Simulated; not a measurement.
**(Hf,Zr)O2 alloys, polar orthorhombic (Pca2_1) start, 48-atom cells**

Cells and atoms relaxed. Order is of the mixed sites (0 random, negative unlike neighbours favoured); cells of high symmetry are ordered arrangements. Sheared cells and those that changed their type are left out. Enthalpies are against end members in the polar orthorhombic (Pca2_1) type. The polar orthorhombic (Pca2_1) type need not be the stable form of every end member, so that mixing against the stable forms can cost more.

Computed with PBE (plane waves to 420 eV, PAW). Scalar-relativistic, without spin–orbit coupling; PBE gaps are too small against experiment.

```tsv
site fractions	space group	order in the first shell	volume (Å³/atom)	mixing enthalpy (meV a site of the first mixed sublattice)	PBE gap (eV)
(1) Hf 0.562, Zr 0.438	P1	-0.08	11.49	1	4.03
(2) Hf 0.625, Zr 0.375	P1	0.00	11.48	1	4.09
(3) Hf 0.625, Zr 0.375	Pc	+0.33	11.48	1	4.10
(4) Hf 0.625, Zr 0.375	Pc	-0.33	11.48	1	4.03
(5) Hf 0.625, Zr 0.375	P1	-0.27	11.48	1	4.03
```
